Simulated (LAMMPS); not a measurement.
Impacts of Si atoms on a fresh (001) slab of Si (diamond structure) at 300 K, 65° from the normal (azimuth 22°), up to 40 at each energy; slab depth and time followed grow with the energy.

Model: classical MD, pair style tersoff/zbl, file SiC.tersoff.zbl, run in LAMMPS.

```
energy (eV)  vacant sites below 4 Å (per ion)
-----------  --------------------------------
100                                     0.225
200                                     0.625
300                                      1.85
750                                      9.72
```

**Question.** Fit a power law, ln y = a + b ln x, to these rows (x is the first column, y the second) and predict the run at x = 500.

**Answer.** Least squares gives a = -10.359 and b = 1.906. At x = 500 the fit predicts 4.42 per ion. The run itself gave 5.8 ± 0.5, so the fit is 24 % low.

Caution: depths under zero lie above the old surface, the extra atoms can include the ion, and sites are counted after a short relaxation.

Caution: no electronic stopping, which lengthens ranges.

Caution: the (001) face starts bulk-cut, without dimer rows.
